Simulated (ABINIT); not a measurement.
## A short convergence ladder for Cr (P4/nmm, 2 atoms in the cell)

```
CELL_PARAMETERS angstrom
      2.87136     0.00000     0.00000
      0.00000     2.87136     0.00000
      0.00000     0.00000     2.87136
ATOMIC_POSITIONS crystal
  Cr 0.00000 0.00000 0.01741
  Cr 0.50000 0.50000 0.50000
```
Moments meant for the start (each program seeds them in its own way; μB, in the order of the atoms Cr Cr): 1.5 -1.5.

Base method: PBE, norm-conserving pseudopotentials (PseudoDojo nc-sr-05 PBE standard) (plane waves; ABINIT).

Base settings: pseudos = [Cr.upf]; ecut = 47 Ha; nsppol = 2; occopt = 3; tsmear = 0.1 eV; ngkpt = 4 4 4; nshiftk = 1; shiftk = 0 0 0; potentials = PseudoDojo nc-sr-05 PBE standard; nband = 19.

The count of work is k-points × plane waves × bands × iterations; it is no time. Core times come from one kind of shared machine, to one figure; runs under 30 s give none.

**The plane-wave cutoff**

The mesh stays at the base's, so the ladder's end is converged at best in this setting alone.

Only quantities that move along the ladder and can be compared are tabulated.

The magnetic state is not the same in all runs (site moments differ, or a search went on to a lower state), so steps between rows are not convergence errors alone.

| ecut | free energy less the last step's (meV/atom) | pressure (GPa) | largest difference of a force vector from the last step's (eV/Å) | count of work / last | core time / last (rough) |
|---|---|---|---|---|---|
| 16 Ha | 28057.25 | -856.81 | 0.954 | 0.17 | – |
| 19 Ha | 14597.33 | -574.50 | 1.090 | 0.23 | 0.3 |
| 21 Ha | 9504.64 | -434.71 | 0.844 | 0.30 | 0.3 |
| 26 Ha | 2689.87 | -186.24 | 0.742 | 0.67 | 0.7 |
| 42 Ha | 4.27 | -1.49 | 0.001 | 0.80 | 0.5 |
| 47 Ha | 0.00 | -0.58 | 0.000 | 1.0 | 1 |

Coarsest ecut that holds the free energy within 5 meV/atom: not settled: the last two steps still differ by 4.3 meV/atom, over half the tolerance, so the ladder does not show it.

Coarsest ecut that holds the forces within 0.01 eV/Å of the last step, with all finer ones: 42 Ha; the step before is off by 0.74 eV/Å.

Coarsest ecut that holds the pressure within 1 GPa: not settled: the last two steps still differ by 0.91 GPa, over half the tolerance, so the ladder does not show it.

At the lowest cutoff the pressure lies 856 GPa under the last step's, the usual sign of Pulay stress in an incomplete plane-wave basis.

On the base run: the starting cell has typed, rounded lattice constants, without a prior relaxation at this level. Its lattice was rescaled by up to half a per cent. One atom was moved a little off its site on purpose. The magnetic order is the one reached from the typed start; others were not searched systematically. Without a gap this mesh is coarse (it stands for a supercell whose shortest vector is 11 Å).
